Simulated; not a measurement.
**CaF2, carrier doping**

Start from CaF2 in the fluorite structure (space group Fm-3m, No. 225; a = 5.421 Å).

Carriers are added at fixed cell with a uniform background; the Fermi–Dirac width is that of 300 K.

Calculations: unnamed code, PBEsol, PAW, cutoff 420 eV, scalar-relativistic without spin-orbit coupling.

Notes on the quantities. Fermi level from band edge: Fermi level relative to the doped band's edge (positive inside the band; to 0.05 eV).

| case | Fermi level from band edge | gap between the host's bands |
|---|---|---|
| undoped | – | 7.25 eV |
| electrons 1.0×10^21 cm⁻³ | +0.60 eV | 7.16 eV |
| electrons 1.5×10^21 cm⁻³ | +0.75 eV | 7.13 eV |
| electrons 7.0×10^21 cm⁻³ | +1.20 eV | 6.89 eV |
| electrons 1.0×10^22 cm⁻³ | +1.35 eV | 6.81 eV |
| holes 1.0×10^21 cm⁻³ | +0.05 eV | 7.33 eV |
| holes 1.5×10^21 cm⁻³ | +0.05 eV | 7.37 eV |
| holes 7.0×10^21 cm⁻³ | +0.15 eV | 7.81 eV |
| holes 1.0×10^22 cm⁻³ | +0.15 eV | 8.05 eV |

Carriers are added with a uniform compensating background; total energy and stress of such cells depend on the potential's zero and are not compared; many-body gap narrowing is missing at this level. All runs are non-spin-polarised, though holes in the flat F 2p bands can favour a magnetic state. Stability against distortions was not tested.
